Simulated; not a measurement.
Step 5 of the relaxation of B on the Si site + 1 H in alpha cristobalite, charge 0: positions (Å) and forces (eV/Å). These are PBE, PAW (plane waves to 420 eV) values and carry that method's errors. 2×2×2 shifted k-points, no spin polarisation. The relaxation began from host sites, with small random moves. Other starts of this defect can end lower.

```
97
Lattice="10.1661 0.0000 0.0000 0.0000 10.1661 0.0000 0.0000 0.0000 14.1976" Properties=species:S:1:pos:R:3:forces:R:3 pbc="T T T"
B      1.0552     4.5504     2.3132    0.0767    0.1154    0.1825
Si     1.4909     1.3880    -0.1503   -0.2091   -0.0703   -0.0734
Si     3.5703     3.6648     3.5456    0.0955    0.0071    0.1165
Si     3.9902     1.1087     5.3106    0.0343    0.0536   -0.0253
O      0.4616     1.2248     5.9005   -0.0192   -0.0246    0.0091
O      1.1878     0.4815     1.1714    0.0337   -0.0200    0.0888
O      1.2628     2.9687     0.0108    0.2858    0.5673    0.0807
O      2.0598     3.9518     3.0130    0.0124    0.0085   -0.0242
O      2.9990     1.3406     6.5751    0.0011   -0.0489    0.0296
O      3.6643     2.1307     4.0827   -0.0583   -0.0031    0.0145
O      3.8349     4.6511     4.8062    0.0489   -0.0301   -0.0455
O      4.6689     3.8707     2.3676    0.0952   -0.0761    0.0068
Si     1.0511     4.0341     8.9059    0.0159   -0.0050   -0.0113
Si     1.4809     1.4973     7.1331    0.0293    0.0572   -0.0315
Si     3.5946     3.5596    10.6740    0.0234    0.0608   -0.0314
Si     4.0904     0.9918    12.4019   -0.0062    0.0564   -0.0781
O      0.5027     0.9628    12.8241    0.0840   -0.1960   -0.0396
O      1.2246     0.4770     8.3720   -0.0186    0.0045    0.0209
O      1.3064     3.0239     7.6600   -0.0188   -0.0237    0.0038
O      2.0728     3.7441    10.1346   -0.0261   -0.0217   -0.0028
O      3.0457     1.1748    13.6254   -0.0414    0.0035    0.0678
O      3.8026     2.0287    11.1798   -0.0207   -0.0217    0.0509
O      3.8469     4.5677    11.9227    0.0185   -0.0289    0.0028
O      4.6075     3.8636     9.4383    0.0133    0.0047    0.0218
Si     1.0333     9.1406     1.7667   -0.0155   -0.0624    0.0129
Si     1.4899     6.5207     0.0882   -0.0810   -0.2338    0.0727
Si     3.5784     8.7135     3.5485    0.0047    0.0097    0.0622
Si     4.0367     6.1675     5.3440    0.0075   -0.0197    0.0217
O      0.4947     6.3280     5.8968    0.0045    0.0357   -0.0230
O      1.2761     5.5233     1.3721    0.0787    0.1315   -0.0957
O      1.2974     8.0481     0.5906    0.0476    0.1470   -0.0105
O      2.0563     8.8949     3.0075    0.0035    0.0400   -0.0330
O      3.0369     6.4195     6.5989    0.0050    0.0270    0.0211
O      3.7576     7.1999     4.1195   -0.0328    0.0241   -0.0048
O      3.8397     9.7538     4.7658   -0.0099   -0.0467   -0.0117
O      4.6045     8.9564     2.3138   -0.0004   -0.0089   -0.0347
Si     1.0487     9.1168     8.9061   -0.0058   -0.0533   -0.0276
Si     1.5126     6.5866     7.1386   -0.0115   -0.0370   -0.0234
Si     3.6014     8.6215    10.6406   -0.0174    0.0186   -0.0293
Si     4.0042     6.0943    12.4532    0.0641   -0.0313   -0.0916
O      0.4539     6.2168    13.0699   -0.0555   -0.0208    0.0104
O      1.2392     5.5597     8.3695    0.0048    0.0076    0.0007
O      1.3291     8.1104     7.6620    0.0150    0.0239    0.0202
O      2.0706     8.8373    10.1370   -0.0118    0.0271    0.0201
O      2.9961     6.3412    13.7043   -0.0298    0.0512    0.0479
O      3.7366     7.1005    11.2006   -0.0275   -0.0083    0.0390
O      3.9439     9.6385    11.8542    0.0854   -0.0140   -0.0148
O      4.5943     8.8813     9.3781   -0.0072   -0.0221    0.0074
Si     6.1798     4.0301     1.7759   -0.0482    0.0635    0.0408
Si     6.6148     1.4807    -0.0052    0.0109   -0.0416    0.0320
Si     8.7865     3.6532     3.5646    0.0811    0.1160    0.1682
Si     9.1240     1.0798     5.3086   -0.0047    0.0008    0.0085
O      5.5204     1.3005     5.8291   -0.0046    0.0107    0.0119
O      6.3327     0.4711     1.2384    0.0096    0.0114   -0.0211
O      6.4150     3.0010     0.5400    0.0073    0.0055   -0.0173
O      7.2958     3.7905     2.9368    0.0192   -0.0037   -0.0737
O      8.0624     1.3482     6.5085   -0.0139    0.0489   -0.0019
O      8.9491     2.1137     4.0593    0.0467   -0.0294   -0.0155
O      8.9619     4.6339     4.8486   -0.1441   -0.1771   -0.0631
O      9.9248     4.0958     2.4687   -0.1307   -0.0231   -0.1311
Si     6.1286     4.0339     8.8935   -0.0385    0.0012   -0.0288
Si     6.5465     1.5094     7.0750   -0.0054    0.0059   -0.0359
Si     8.6719     3.5490    10.6700   -0.0140    0.0095   -0.0388
Si     9.1088     0.9578    12.3876    0.0030    0.0155   -0.0582
O      5.6068     1.2076    12.9479   -0.0463    0.0024    0.0030
O      6.2826     0.4552     8.2895    0.0032   -0.0037    0.0261
O      6.3794     3.0190     7.6504    0.0269   -0.0358    0.0206
O      7.1542     3.7518    10.1202    0.0085    0.0001    0.0165
O      8.1428     1.2898    13.6600    0.0380    0.0604    0.0250
O      8.8380     2.0098    11.1715    0.0330    0.0313    0.0524
O      8.9309     4.5525    11.9224    0.0008   -0.0240    0.0235
O      9.6950     3.8496     9.4425    0.0068    0.0171    0.0336
Si     6.1300     9.1178     1.7763    0.0356    0.0086    0.0560
Si     6.5576     6.5744     0.0014    0.0641   -0.0405    0.0193
Si     8.6682     8.6851     3.5536   -0.0180   -0.0248    0.0486
Si     9.1343     6.1613     5.3660    0.0383   -0.0051   -0.0434
O      5.5732     6.2970     5.8535   -0.0178   -0.0083   -0.0372
O      6.3135     5.5568     1.2416   -0.0455   -0.0044   -0.0023
O      6.3901     8.0969     0.5412   -0.0310    0.0102   -0.0055
O      7.1409     8.8407     3.0211   -0.0212   -0.0258   -0.0440
O      8.1076     6.4045     6.5920    0.0040    0.0482    0.0845
O      8.8639     7.1696     4.1177    0.0389    0.0403    0.0172
O      8.9322     9.7256     4.7710   -0.0007    0.0161   -0.0278
O      9.6801     8.9519     2.3132    0.0058    0.0313   -0.0109
Si     6.1124     9.0968     8.8372   -0.0127    0.0052   -0.0146
Si     6.5747     6.5658     7.1019    0.0439   -0.0223   -0.0029
Si     8.6437     8.5958    10.6328    0.0874   -0.0081    0.0019
Si     9.1169     6.0768    12.4552    0.0290    0.0390    0.0020
O      5.5309     6.2970    12.9745   -0.0277    0.0345    0.0076
O      6.3055     5.5569     8.3465    0.0008    0.0024    0.0108
O      6.3842     8.0969     7.5927   -0.0344    0.0358   -0.0362
O      7.1359     8.7814    10.0579    0.0017   -0.0569    0.0046
O      8.0763     6.3861    13.6603   -0.0102    0.0115   -0.0210
O      8.8735     7.0840    11.1958    0.0307   -0.0149   -0.0287
O      8.8378     9.6113    11.8746   -0.1998    0.0357    0.0369
O      9.6899     8.9021     9.4257    0.0170    0.0264    0.0164
H      0.8274     3.5438     0.6492   -0.2866   -0.5514   -0.2778
```

The cell's energy here lies 0.48 eV above the relaxed end, reached after 14 steps.
